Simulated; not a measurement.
Starting structure for Au on the 1x1 (0001) surface of hcp Co, ferromagnetic, one in a 2x2 cell, started at the site 'hollow Co-Co-Co'.

```yaml
crystal:
  lattice:
    - [4.98583, 0.00000, 0.00000]
    - [-2.49292, 4.31786, 0.00000]
    - [0.00000, 0.00000, 25.50000]
  atoms:
    - { symbol: Co, position: [0.33333, 0.16667, 0.38286] }
    - { symbol: Co, position: [0.33333, 0.66667, 0.38286] }
    - { symbol: Co, position: [0.83333, 0.16667, 0.38286] }
    - { symbol: Co, position: [0.83333, 0.66667, 0.38286] }
    - { symbol: Co, position: [0.16667, 0.33333, 0.45946] }
    - { symbol: Co, position: [0.16667, 0.83333, 0.45946] }
    - { symbol: Co, position: [0.66667, 0.33333, 0.45946] }
    - { symbol: Co, position: [0.66667, 0.83333, 0.45946] }
    - { symbol: Co, position: [0.33333, 0.16667, 0.54054] }
    - { symbol: Co, position: [0.33333, 0.66667, 0.54054] }
    - { symbol: Co, position: [0.83333, 0.16667, 0.54054] }
    - { symbol: Co, position: [0.83333, 0.66667, 0.54054] }
    - { symbol: Co, position: [0.16667, 0.33333, 0.61714] }
    - { symbol: Co, position: [0.16667, 0.83333, 0.61714] }
    - { symbol: Co, position: [0.66667, 0.33333, 0.61714] }
    - { symbol: Co, position: [0.66667, 0.83333, 0.61714] }
    - { symbol: Au, position: [0.00000, 0.50000, 0.70655] }
```

The numbers are results of PBE (plane waves to 420 eV, PAW), not measurements.

Set-up: 17 atoms, 6.0 Å thick at the start under the adsorbate (thin: gaps and levels are the slab's own); mesh 7x7x1; 0.1 eV smearing; dipole correction on; 8 atoms held, the rest relaxed; held to the start's symmetry, so lower structures may exist; spin-polarised, no spin-orbit, no U, no dispersion correction. Held atoms (counted from 1): 1, 2, 3, 4, 5, 6, 7, 8.

Which atoms move most when this structure relaxes, how far, and what energy is gained?

the energy falls by 0.093 eV. The run ends with a moment of 26.9 μB a cell. At the end it is bonded to 3 Co. In PBE it is, or lies within 0.03 eV of, the lowest of the starts that converged. Moves over a fifth of the largest (Å, atoms counted from 1):

| atom | Δx | Δy | Δz |
|---|---|---|---|
| Au17 | 0.00 | 0.00 | -0.16 |

Path of the relaxation:

```tsv
step	E − E_final (eV)	largest force component (eV/Å)
1	0.093	1.077
2	0.014	0.473
3	0.002	0.084
5	0.000	0.003
```
